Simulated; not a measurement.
Density of states of a (111) slab of GaSb (cut from a parent of space group no. 216; 16 atoms in the cell).

```yaml
crystal:
  lattice:
    - [8.59253, 0.00000, 0.00000]
    - [4.29627, 7.44135, 0.00000]
    - [0.00000, 0.00000, 16.20080]
  atoms:
    - { symbol: Ga, position: [0.18672, 0.84414, 0.30863] }
    - { symbol: Ga, position: [0.68672, 0.34414, 0.30863] }
    - { symbol: Ga, position: [0.18672, 0.34414, 0.30863] }
    - { symbol: Ga, position: [0.68672, 0.84414, 0.30863] }
    - { symbol: Ga, position: [0.85339, 0.51080, 0.52734] }
    - { symbol: Ga, position: [0.35339, 0.01081, 0.52734] }
    - { symbol: Ga, position: [0.85339, 0.01081, 0.52734] }
    - { symbol: Ga, position: [0.35339, 0.51080, 0.52734] }
    - { symbol: Sb, position: [0.18672, 0.84414, 0.47266] }
    - { symbol: Sb, position: [0.68672, 0.34414, 0.47266] }
    - { symbol: Sb, position: [0.18672, 0.34414, 0.47266] }
    - { symbol: Sb, position: [0.68672, 0.84414, 0.47266] }
    - { symbol: Sb, position: [0.85339, 0.51080, 0.69137] }
    - { symbol: Sb, position: [0.35339, 0.01081, 0.69137] }
    - { symbol: Sb, position: [0.85339, 0.01081, 0.69137] }
    - { symbol: Sb, position: [0.35339, 0.51080, 0.69137] }
```

Method: revPBE, PAW files made with PBE (plane waves).

SCF settings: kpoints.mp_grid.grid = 3 3 1; hamiltonian.xc = revpbe; hamiltonian.pseudopotentials = {kind: paw} (the program's default PAW files); scf.occupations.method = fermi_dirac; scf.occupations.width = 0.0073 Ry. Keys of the DOS step: output.dos.nscf_kmesh.grid = 3 3 1.

The starting cell comes from a database of computed structures (which also holds hypothetical and non-ambient phases and stackings), without a prior relaxation at this level. The slab is cut from that crystal, and its faces are unrelaxed and bare: each outer Ga and Sb atom keeps only one of its four bonds. Its lattice was rescaled in the plane by a random factor within 2.5 % of one. Spin-orbit coupling is off. The two faces of this cut differ, and no dipole correction was used.

Total DOS (both spins), as means of the tabulated values in each energy bin; the zero is the program's Fermi level or highest filled level, and the curve is cut to this window:

```tsv
E (eV)	states/eV/cell
-7.88	0.00
-7.62	0.00
-7.38	0.00
-7.12	0.00
-6.88	0.00
-6.62	0.00
-6.38	0.00
-6.12	1.62
-5.88	22.1
-5.62	8.27
-5.38	0.00
-5.12	0.00
-4.88	15.1
-4.62	6.91
-4.38	2.02
-4.12	0.65
-3.88	1.66
-3.62	2.68
-3.38	3.13
-3.12	1.43
-2.88	2.99
-2.62	6.56
-2.38	4.08
-2.12	9.68
-1.88	23.9
-1.62	10.4
-1.38	14.4
-1.12	5.56
-0.88	9.72
-0.62	19.8
-0.38	11.3
-0.12	5.89
0.12	11.7
0.38	17.1
0.62	14.6
0.88	6.61
```

The bins just below and just above zero hold 5.89 and 11.7 states/eV/cell: this slab has no gap at the Fermi level. The 3 × 3 × 1 mesh is coarse, so the heights of single bins are rough.

Keys are those of the program.
